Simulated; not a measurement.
Start of a relaxation of (GaP)4/(GaAs)16 zinc blende (110) superlattice on GaP:

```yaml
crystal:
  lattice:
    - [3.89389, 0.00000, 0.00000]
    - [0.00000, 5.50491, 0.00000]
    - [0.00000, 0.00000, 41.24555]
  atoms:
    - { symbol: Ga, position: [0.00000, 0.00000, 0.00000] }
    - { symbol: P, position: [0.50000, 0.25000, 0.00000] }
    - { symbol: Ga, position: [0.50000, 0.50000, 0.04720] }
    - { symbol: P, position: [0.00000, 0.75000, 0.04720] }
    - { symbol: Ga, position: [0.00000, 0.00000, 0.09441] }
    - { symbol: P, position: [0.50000, 0.25000, 0.09441] }
    - { symbol: Ga, position: [0.50000, 0.50000, 0.14161] }
    - { symbol: P, position: [0.00000, 0.75000, 0.14161] }
    - { symbol: Ga, position: [0.00000, 0.00000, 0.19056] }
    - { symbol: As, position: [0.50000, 0.25000, 0.19056] }
    - { symbol: Ga, position: [0.50000, 0.50000, 0.24126] }
    - { symbol: As, position: [0.00000, 0.75000, 0.24126] }
    - { symbol: Ga, position: [0.00000, 0.00000, 0.29196] }
    - { symbol: As, position: [0.50000, 0.25000, 0.29196] }
    - { symbol: Ga, position: [0.50000, 0.50000, 0.34266] }
    - { symbol: As, position: [0.00000, 0.75000, 0.34266] }
    - { symbol: Ga, position: [0.00000, 0.00000, 0.39336] }
    - { symbol: As, position: [0.50000, 0.25000, 0.39336] }
    - { symbol: Ga, position: [0.50000, 0.50000, 0.44406] }
    - { symbol: As, position: [0.00000, 0.75000, 0.44406] }
    - { symbol: Ga, position: [0.00000, 0.00000, 0.49476] }
    - { symbol: As, position: [0.50000, 0.25000, 0.49476] }
    - { symbol: Ga, position: [0.50000, 0.50000, 0.54546] }
    - { symbol: As, position: [0.00000, 0.75000, 0.54546] }
    - { symbol: Ga, position: [0.00000, 0.00000, 0.59616] }
    - { symbol: As, position: [0.50000, 0.25000, 0.59616] }
    - { symbol: Ga, position: [0.50000, 0.50000, 0.64685] }
    - { symbol: As, position: [0.00000, 0.75000, 0.64685] }
    - { symbol: Ga, position: [0.00000, 0.00000, 0.69755] }
    - { symbol: As, position: [0.50000, 0.25000, 0.69755] }
    - { symbol: Ga, position: [0.50000, 0.50000, 0.74825] }
    - { symbol: As, position: [0.00000, 0.75000, 0.74825] }
    - { symbol: Ga, position: [0.00000, 0.00000, 0.79895] }
    - { symbol: As, position: [0.50000, 0.25000, 0.79895] }
    - { symbol: Ga, position: [0.50000, 0.50000, 0.84965] }
    - { symbol: As, position: [0.00000, 0.75000, 0.84965] }
    - { symbol: Ga, position: [0.00000, 0.00000, 0.90035] }
    - { symbol: As, position: [0.50000, 0.25000, 0.90035] }
    - { symbol: Ga, position: [0.50000, 0.50000, 0.95105] }
    - { symbol: As, position: [0.00000, 0.75000, 0.95105] }
```

These are PBE (plane waves to 420 eV, PAW) values and carry that method's errors. Spin–orbit coupling is left out. Its k-point mesh 8×6×1, Fermi–Dirac width 0.01 eV.

Held fixed: cell quantities a, b, angles; free forces relaxed under 0.02 eV/Å.

Problem. What does it relax into, and how much energy is released?

Solution. The energy falls by 0.344 eV, and the end has space group Pmn2_1, which the start had and the run cannot lower.

```yaml
crystal:
  lattice:
    - [3.89389, 0.00000, 0.00000]
    - [0.00000, 5.50491, 0.00000]
    - [0.00000, 0.00000, 41.11228]
  atoms:
    - { symbol: Ga, position: [0.00000, 0.00759, 0.00042] }
    - { symbol: P, position: [0.50000, 0.25414, 0.99981] }
    - { symbol: Ga, position: [0.50000, 0.50648, 0.04694] }
    - { symbol: P, position: [0.00000, 0.75516, 0.04740] }
    - { symbol: Ga, position: [0.00000, 0.00648, 0.09468] }
    - { symbol: P, position: [0.50000, 0.25516, 0.09422] }
    - { symbol: Ga, position: [0.50000, 0.50759, 0.14119] }
    - { symbol: P, position: [0.00000, 0.75414, 0.14180] }
    - { symbol: Ga, position: [0.00000, 0.99123, 0.19013] }
    - { symbol: As, position: [0.50000, 0.25462, 0.19077] }
    - { symbol: Ga, position: [0.50000, 0.49268, 0.24150] }
    - { symbol: As, position: [0.00000, 0.75441, 0.24117] }
    - { symbol: Ga, position: [0.00000, 0.99300, 0.29193] }
    - { symbol: As, position: [0.50000, 0.25388, 0.29214] }
    - { symbol: Ga, position: [0.50000, 0.49334, 0.34277] }
    - { symbol: As, position: [0.00000, 0.75410, 0.34267] }
    - { symbol: Ga, position: [0.00000, 0.99325, 0.39338] }
    - { symbol: As, position: [0.50000, 0.25402, 0.39343] }
    - { symbol: Ga, position: [0.50000, 0.49331, 0.44410] }
    - { symbol: As, position: [0.00000, 0.75407, 0.44408] }
    - { symbol: Ga, position: [0.00000, 0.99330, 0.49477] }
    - { symbol: As, position: [0.50000, 0.25405, 0.49478] }
    - { symbol: Ga, position: [0.50000, 0.49331, 0.54547] }
    - { symbol: As, position: [0.00000, 0.75407, 0.54546] }
    - { symbol: Ga, position: [0.00000, 0.99331, 0.59614] }
    - { symbol: As, position: [0.50000, 0.25407, 0.59615] }
    - { symbol: Ga, position: [0.50000, 0.49330, 0.64684] }
    - { symbol: As, position: [0.00000, 0.75405, 0.64683] }
    - { symbol: Ga, position: [0.00000, 0.99331, 0.69751] }
    - { symbol: As, position: [0.50000, 0.25407, 0.69753] }
    - { symbol: Ga, position: [0.50000, 0.49325, 0.74823] }
    - { symbol: As, position: [0.00000, 0.75402, 0.74818] }
    - { symbol: Ga, position: [0.00000, 0.99334, 0.79884] }
    - { symbol: As, position: [0.50000, 0.25410, 0.79894] }
    - { symbol: Ga, position: [0.50000, 0.49300, 0.84968] }
    - { symbol: As, position: [0.00000, 0.75388, 0.84948] }
    - { symbol: Ga, position: [0.00000, 0.99268, 0.90011] }
    - { symbol: As, position: [0.50000, 0.25441, 0.90044] }
    - { symbol: Ga, position: [0.50000, 0.49123, 0.95148] }
    - { symbol: As, position: [0.00000, 0.75462, 0.95084] }
```
